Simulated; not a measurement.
**Alloy series in MgSe**

Start from MgSe in the rock salt structure (space group Fm-3m, No. 225).

```
CELL_PARAMETERS angstrom
      0.00000     2.72489     2.72489
      2.72489     0.00000     2.72489
      2.72489     2.72489     0.00000
ATOMIC_POSITIONS crystal
  Se 0.00000 0.00000 0.00000
  Mg 0.50000 0.50000 0.50000
```

The other end (x = 1) is MgMo in the rock salt structure (space group Fm-3m, No. 225; a hypothetical phase, not in the database extracts checked): 17.95 Å³/atom, gap zero; this end may not be an ambient phase.

Mo replaces a fraction x of Se; each row is one arrangement (x, atoms in the cell, starting space group or random), fully relaxed.

Computed with plane-wave PAW DFT at the PBEsol level (unnamed code 420 eV), scalar-relativistic without spin-orbit coupling.

Candidates:
(a) x(Mo) = 0.75, 8 atoms, I4/mmm
(b) x(Mo) = 0.5, 8 atoms, Pmmn
(c) x(Mo) = 0.667, 6 atoms, I4/mmm

Notes on the quantities. mixing energy: to 0.01 eV only: unlike meshes or grids; against an end that may be hypothetical.

### Question
Order them by mixing energy, lowest first.

### Answer
(c) x(Mo) = 0.667, 6 atoms, I4/mmm (-0.60 eV/atom), (b) x(Mo) = 0.5, 8 atoms, Pmmn (-0.27 eV/atom), (a) x(Mo) = 0.75, 8 atoms, I4/mmm (+0.48 eV/atom)

Other magnetic orders, which the real material may have, were not ruled out. These are small ordered cells, not random alloys; other orderings at the same x differ. Whether these cells are dynamically stable was not tested. Seeded moments were not kept for x(Mo) = 0.75, 8 atoms, I4/mmm. Spin-polarised in the final run: Mg4Mo3Se; the other runs are not. MgMo has a high density of states at the Fermi level and may be magnetic at this level. Under x(Mo) = 0.5, 8 atoms, Pmmn and x(Mo) = 0.667, 6 atoms, I4/mmm the cell changed shape so far that it is another structure.
